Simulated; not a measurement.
Data:

```
MgS
1.0
    3.65172     0.00000     0.00000
    1.82586     3.16249     0.00000
    1.82586    -1.05416     3.03927
Mg S
1 1
Direct
  0.00000   0.00000   0.00000
  0.00000   0.50000   0.50000
```

No spin polarisation.

Method: PBE (PAW; 420 eV plane waves; without spin-orbit coupling). Γ-centred 11×11×11 mesh, Fermi–Dirac width 0.05 eV.

Question: What gap character does the calculation give?

Answer: Indirect, Γ → F.

Question: Estimate the valence-band top at Γ (three highest levels, from the VBM).

Answer: 0.00, 0.00, -0.18 eV.

Question: What is the computed band gap?

Answer: 2.73 eV.

The cells carry an imposed strain or load. Stability against distortions was not tested. The cell was made from MgS in the rock salt structure (space group Fm-3m, No. 225) by this change: biaxial strain −1.25 %, plane normal [111], relaxed out of plane.
